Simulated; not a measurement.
Defect migration in CsCl (Pm-3m): Cs vacancy, charge state -1. The step: a nearby Cs atom hops onto the vacant site; the atom moves 3.72 Å along (-0.88, 0.00, 0.00) of the unit cell; the moving atom starts with neighbours 4 Cl at 3.57 Å and ends with 2 Cl at 3.56, 2 Cl at 3.57 Å. A PBE band (plane-wave PAW, the Γ point alone, 54 host sites, 18 SCF runs with any check of the saddle's order, static, no finite-size correction) gives a forward barrier of 0.30 eV. The saddle point's order was not checked, and it lies on a symmetry element of the cell, where a band can be held. The charge state is imposed; whether it is stable for some Fermi level was not computed. Forms of the defect that were not tried may lie lower.

Single points at the band's start and saddle point can refine it. Rough cost of one point, in units of the band's mean SCF on the same machine:

```tsv
Level	Cost of one point
PBE, a 2×2×2 k-point mesh shifted by half a step	about 7
r2SCAN at 500 eV, the Γ point alone	about 3
HSE06, Γ point alone	about 20
```

Which of these move the barrier by more than 0.1 eV, and how far does each move it?

Not one does. PBE, a 2×2×2 k-point mesh shifted by half a step: 0.00 eV; r2SCAN at 500 eV, the Γ point alone: +0.06 eV; HSE06, Γ point alone: -0.01 eV. Each functional is compared with PBE at the same k-points.

The program is a quantum-chemistry and plane-wave code.
